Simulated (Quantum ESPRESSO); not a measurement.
A self-consistent single point of Ga4B2O9 (C2/m, 30 atoms in the cell) with Quantum ESPRESSO

Method of the run: PBEsol, GBRV 1.5 ultrasoft (PBESOL) pseudopotentials (plane waves; Quantum ESPRESSO).

Input:

```fortran
&control
 calculation = 'scf',
 prefix = 'Ga4B2O9',
 outdir = './tmp',
 pseudo_dir = './',
 tprnfor = .true.,
 tstress = .true.,
/
&system
 ibrav = 0,
 celldm(1) = 16.17272801,
 nat = 30,
 ntyp = 3,
 ecutwfc = 50,
 ecutrho = 250,
 occupations = 'smearing',
 smearing = 'fermi-dirac',
 degauss = 0.00147,
/
&electrons
 conv_thr = 1.0d-10,
 mixing_beta = 0.7,
/
ATOMIC_SPECIES
Ga    69.7230  ga_pbesol_v1.4.uspp.F.UPF
B     10.8100  b_pbesol_v1.4.uspp.F.UPF
O     15.9990  o_pbesol_v1.2.uspp.F.UPF
ATOMIC_POSITIONS angstrom
Ga    9.11007092    0.00000000    7.11268119
Ga   -1.02747892    0.00000000    1.14156181
Ga    4.03100600    1.43591600    0.00000000
Ga    4.03100600   -1.43591600    0.00000000
Ga    0.01029000    1.43591600    4.12712150
Ga    0.01029000   -1.43591600    4.12712150
Ga    2.02811949    0.00000000    2.15006522
Ga    6.05447251    0.00000000    6.10417778
B    10.46969391    0.00000000    2.40990879
B    -2.38710191    0.00000000    5.84433421
B     1.71574051    0.00000000    6.46026583
B     6.36685149    0.00000000    1.79397717
O     2.12323605   -1.23345184    7.02658944
O     5.95935595    1.23345184    1.22765356
O     5.95935595   -1.23345184    1.22765356
O     2.12323605    1.23345184    7.02658944
O     1.94424658    1.67933248    3.01189073
O     6.13834542   -1.67933248    5.24235227
O     6.13834542    1.67933248    5.24235227
O     1.94424658   -1.67933248    3.01189073
O     3.54428311    0.00000000    1.05934955
O     4.53830889    0.00000000    7.19489345
O     8.46598195    0.00000000    5.23129159
O    -0.38338995    0.00000000    3.02295141
O     0.87211962    0.00000000    5.32373911
O     7.21047238    0.00000000    2.93050389
O    11.32472069    0.00000000    1.29839242
O    -3.24212869    0.00000000    6.95585058
O     0.85789171    0.00000000    0.78126410
O     7.22470029    0.00000000    7.47297890
K_POINTS automatic
3 3 2  1 1 1
CELL_PARAMETERS alat
   0.94201762    -0.33556342     0.00000000
   0.94201762     0.33556342     0.00000000
  -0.93961292     0.00000000     0.96447913
```

Output (repeated stretches shortened):

```
     Message from routine setup:
     using ibrav=0 with symmetry is DISCOURAGED, use correct ibrav instead
     G-vector sticks info
     --------------------
     sticks:   dense  smooth     PW     G-vecs:    dense   smooth      PW
     Sum        3295    2645    737               172269   123215   18313

     bravais-lattice index     =            0
     lattice parameter (alat)  =      16.1727  a.u.
     unit-cell volume          =    2579.3265 (a.u.)^3
     number of atoms/cell      =           30
     number of atomic types    =            3
     number of electrons       =       272.00
     number of Kohn-Sham states=          163
     kinetic-energy cutoff     =      50.0000  Ry
     charge density cutoff     =     250.0000  Ry
     scf convergence threshold =      1.0E-10
     mixing beta               =       0.7000
     number of iterations used =            8  plain     mixing
     Exchange-correlation= SLA  PW   PSX  PSC
                           (   1   4  10   8   0   0   0)

     crystal axes: (cart. coord. in units of alat)
               a(1) = (   0.942018  -0.335563   0.000000 )
               a(2) = (   0.942018   0.335563   0.000000 )
               a(3) = (  -0.939613   0.000000   0.964479 )

     reciprocal axes: (cart. coord. in units 2 pi/alat)
               b(1) = (  0.530776 -1.490031  0.517091 )
               b(2) = (  0.530776  1.490031  0.517091 )
               b(3) = ( -0.000000  0.000000  1.036829 )

     ./ga_pbesol_v1.4.uspp.F.UPF
     Pseudo is Ultrasoft + core correction, Zval = 19.0
     Using radial grid of  871 points,  6 beta functions with:
     Q(r) pseudized with  8 coefficients,  rinner =    1.250   1.250   1.250
                                                       1.250   1.250

     ./b_pbesol_v1.4.uspp.F.UPF
     Pseudo is Ultrasoft + core correction, Zval =  3.0
     Using radial grid of  781 points,  4 beta functions with:
     Q(r) pseudized with  8 coefficients,  rinner =    1.100   1.100   1.100

     ./o_pbesol_v1.2.uspp.F.UPF
     Pseudo is Ultrasoft + core correction, Zval =  6.0
     Using radial grid of  737 points,  5 beta functions with:
     Q(r) pseudized with  8 coefficients,  rinner =    0.900   0.900   0.900
                                                       0.900   0.900

     atomic species   valence    mass     pseudopotential
     Ga               19.00    69.72300     Ga( 1.00)
     B                 3.00    10.81000     B ( 1.00)
     O                 6.00    15.99900     O ( 1.00)

      4 Sym. Ops., with inversion, found

   Cartesian axes

     site n.     atom                  positions (alat units)
         1        Ga     tau(   1) = (   1.0644796   0.0000000   0.8310917  )
         2        Ga     tau(   2) = (  -0.1200573   0.0000000   0.1333875  )
         3        Ga     tau(   3) = (   0.4710088   0.1677817   0.0000000  )
         4        Ga     tau(   4) = (   0.4710088  -0.1677817   0.0000000  )
         5        Ga     tau(   5) = (   0.0012024   0.1677817   0.4822396  )
         6        Ga     tau(   6) = (   0.0012024  -0.1677817   0.4822396  )
   [... 19 lines left out ...]
        26        O      tau(  26) = (   0.8425182   0.0000000   0.3424190  )
        27        O      tau(  27) = (   1.3232536   0.0000000   0.1517126  )
        28        O      tau(  28) = (  -0.3788313   0.0000000   0.8127666  )
        29        O      tau(  29) = (   0.1002416   0.0000000   0.0912879  )
        30        O      tau(  30) = (   0.8441807   0.0000000   0.8731912  )

     number of k points=     6  Fermi-Dirac smearing, width (Ry)=  0.0015
                       cart. coord. in units 2pi/alat
        k(    1) = (   0.1769252   0.0000000   0.4315710), wk =   0.2222222
        k(    2) = (   0.1769252   0.0000000  -0.0868435), wk =   0.2222222
        k(    3) = (  -0.1769252  -0.9933542   0.0868435), wk =   0.4444444
        k(    4) = (  -0.1769252  -0.9933542  -0.4315710), wk =   0.4444444
        k(    5) = (  -0.0000000  -0.4966771   0.2592073), wk =   0.4444444
        k(    6) = (  -0.5307756   0.0000000  -0.2578839), wk =   0.2222222

     Dense  grid:   172269 G-vectors     FFT dimensions: (  81,  81, 120)

     Smooth grid:   123215 G-vectors     FFT dimensions: (  75,  75, 100)

     Initial potential from superposition of free atoms

     starting charge     263.9988, renormalised to     272.0000

     Self-consistent Calculation

     iteration #  1     ecut=    50.00 Ry     beta= 0.70
     Davidson diagonalization with overlap
     ethr =  1.00E-02,  avg # of iterations =  4.3

     total energy              =   -3917.71272167 Ry
     estimated scf accuracy    <      17.90205301 Ry

     iteration #  2     ecut=    50.00 Ry     beta= 0.70
     Davidson diagonalization with overlap
     ethr =  6.58E-03,  avg # of iterations =  2.0

     total energy              =   -3924.19588314 Ry
     estimated scf accuracy    <      16.92473440 Ry

     iteration #  3     ecut=    50.00 Ry     beta= 0.70
     Davidson diagonalization with overlap
     ethr =  6.22E-03,  avg # of iterations =  2.0

     total energy              =   -3927.23265252 Ry
     estimated scf accuracy    <       0.47130552 Ry

   [... 9 blocks of this kind left out ...]

     iteration # 13     ecut=    50.00 Ry     beta= 0.70
     Davidson diagonalization with overlap
     ethr =  4.92E-12,  avg # of iterations =  4.8

     total energy              =   -3927.29961791 Ry
     estimated scf accuracy    <          4.3E-09 Ry

     iteration # 14     ecut=    50.00 Ry     beta= 0.70
     Davidson diagonalization with overlap
     ethr =  1.58E-12,  avg # of iterations =  2.0

     End of self-consistent calculation

          k = 0.1769 0.0000 0.4316 ( 15377 PWs)   bands (ev):

   -88.0884 -88.0879 -88.0415 -88.0393 -87.9630 -87.9610 -87.8871 -87.8868
   -87.8303 -87.8277 -87.7558 -87.7540 -87.7158 -87.7158 -87.6685 -87.6685
   -87.6579 -87.6579 -87.3915 -87.3915 -87.3762 -87.3761 -87.3365 -87.3359
   [... 18 lines left out ...]

          k = 0.1769 0.0000-0.0868 ( 15406 PWs)   bands (ev):

   -88.0885 -88.0879 -88.0415 -88.0393 -87.9630 -87.9611 -87.8871 -87.8868
   -87.8304 -87.8277 -87.7559 -87.7540 -87.7158 -87.7158 -87.6685 -87.6685
   -87.6579 -87.6579 -87.3915 -87.3914 -87.3762 -87.3761 -87.3365 -87.3359
   [... 18 lines left out ...]

   [... 4 blocks of this kind left out ...]

     the Fermi energy is     5.3472 ev

!    total energy              =   -3927.29961791 Ry
     estimated scf accuracy    <          7.9E-11 Ry
     smearing contrib. (-TS)   =       0.00000000 Ry
     internal energy E=F+TS    =   -3927.29961791 Ry

     The total energy is F=E-TS. E is the sum of the following terms:
     one-electron contribution =   -4093.31799305 Ry
     hartree contribution      =    2157.09204744 Ry
     xc contribution           =    -526.60540623 Ry
     ewald contribution        =   -1464.46826608 Ry

     convergence has been achieved in  14 iterations

     Forces acting on atoms (cartesian axes, Ry/au):

     atom    1 type  1   force =    -0.00479252    0.00000000    0.00527835
     atom    2 type  1   force =     0.00479252    0.00000000   -0.00527835
     atom    3 type  1   force =     0.00000000    0.00000000    0.00000000
     atom    4 type  1   force =     0.00000000    0.00000000    0.00000000
     atom    5 type  1   force =     0.00000000    0.00000000    0.00000000
     atom    6 type  1   force =     0.00000000    0.00000000    0.00000000
   [... 19 lines left out ...]
     atom   26 type  3   force =    -0.00093797    0.00000000   -0.00302208
     atom   27 type  3   force =    -0.00323932    0.00000000    0.00625100
     atom   28 type  3   force =     0.00323932    0.00000000   -0.00625100
     atom   29 type  3   force =    -0.00352395   -0.00000000    0.00128196
     atom   30 type  3   force =     0.00352395   -0.00000000   -0.00128196

     Total force =     0.048632     Total SCF correction =     0.000103

          total   stress  (Ry/bohr**3)                   (kbar)     P=      -77.95
  -0.00042914   0.00000000   0.00000616          -63.13        0.00        0.91
  -0.00000000  -0.00062936   0.00000000           -0.00      -92.58        0.00
   0.00000616   0.00000000  -0.00053112            0.91        0.00      -78.13

   JOB DONE.
```

The run converged in 14 iterations.

The starting cell comes from a database of computed structures (which also holds hypothetical and non-ambient phases and stackings), without a prior relaxation at this level. Its lattice was rescaled by a random factor within 2.5 % of one. With a pressure of about -8 GPa the cell is away from its equilibrium volume at this level.

Cost on one core of a shared machine: roughly 20 min.
